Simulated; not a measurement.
## Corundum In₂O₃ (high-pressure phase)

Level of theory: PBEsol (plane waves, PAW).

Numerical settings: plane-wave cutoff 520 eV, 8×8×8 k mesh, Fermi–Dirac smearing 0.01 eV, scalar-relativistic PAW data made under PBE.

Cell: measured lattice: a = b = 5.487 Å, c = 14.510 Å, α = β = 90.00°, γ = 120.00°.

```json
{
 "band_gap": "1.20 eV",
 "smallest_direct_gap_on_the_k_points_sampled": "1.25 eV"
}
```

Note: cell and atoms aren't relaxed at this level (largest force component 0.16 eV/Å, pressure 2.0 GPa).

Spin–orbit coupling is not included.

The computed numbers hold no vibrational or temperature effects.

It cost roughly 90 core-seconds of CPU time.
